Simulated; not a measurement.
# Effect of uniaxial strain ε_yy = +2.17 % on GaSb

Base system: GaSb in the zinc blende structure (space group F-43m, No. 216; a = 6.112 Å). Axes: x, y, z lie along the cube axes.

Modification: uniaxial strain ε_yy = +2.17 %, all other strain components held at zero; the atoms relax in the strained cell.

Calculations: PBEsol, scalar-relativistic without spin-orbit coupling, earlier PAW set. Γ-centred 13×13×13 mesh, Fermi–Dirac width 0.05 eV.

```csv
quantity,base,changed,shift
volume per atom,28.54 Å³,29.16 Å³,+0.62 Å³
shortest interatomic distance,2.647 Å,2.666 Å,+0.019 Å
energy relative to the base (free energy F),0 meV/atom,+3.3 meV/atom,+3.3 meV/atom
"pressure (mean of the normal stresses, compression positive)",0.0 GPa,-1.1 GPa,-1.1 GPa
band gap,zero,zero,–
"stress (xx, yy, zz, yz, xz, xy; compression positive) (rough)",–,"(-0.7, -1.7, -0.7, 0.0, 0.0, 0.0) GPa",–
```

Without a gap, meshes like the base's 13×13×13 leave anisotropic stresses uncertain by several tenths of a GPa, and small strain energies with them. With Sb present, leaving out spin-orbit coupling can change the band edges. Whether these cells are dynamically stable was not tested. The final runs are not spin-polarised. The zero or small gap of GaSb can change with the level of theory.
